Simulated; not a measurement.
## ZnGeP2, pressure series

Consider ZnGeP₂ in the chalcopyrite structure (space group I-42d, No. 122).

```
ZnGeP2
1.0
   -2.71210     2.71210     5.35473
    2.71210    -2.71210     5.35473
    2.71210     2.71210    -5.35473
Zn Ge P
2 2 4
Direct
  0.75000   0.25000   0.50000
  0.00000   0.00000   0.00000
  0.25000   0.75000   0.50000
  0.50000   0.50000   0.00000
  0.12667   0.12500   0.50167
  0.62333   0.62500   0.49833
  0.37500   0.87333   0.99833
  0.87500   0.37667   0.00167
```

Cell and atoms are relaxed at each pressure.

The values are results of PBEsol, PAW, 420 eV (scalar-relativistic without spin-orbit coupling), not measurements.

```csv
pressure (GPa),volume per atom (Å³/atom)
-1,19.936
0,19.693
0.3,19.624
0.7,19.532
1.5,19.356
3,?
5,18.674
7.5,18.256
10,17.883
```

### Question
Fit the third-order Birch–Murnaghan form P(V) = (3B₀/2)[(V₀/V)^(7/3) − (V₀/V)^(5/3)]·[1 + (3/4)(B₀′ − 4)((V₀/V)^(2/3) − 1)] (squares taken in P) to the rows shown and predict the withheld row.

### Answer
Least squares on the printed values gives V₀ = 19.693 Å³/atom, B₀ = 83.6 GPa, B₀′ = 4.5; this predicts 19.048 Å³/atom, and the run gives 19.046 Å³/atom, 0.002 lower.

Load acts through the strain it causes; cell and atoms are relaxed under it. Stability against distortions was not tested. Competing high-pressure phases were not computed.
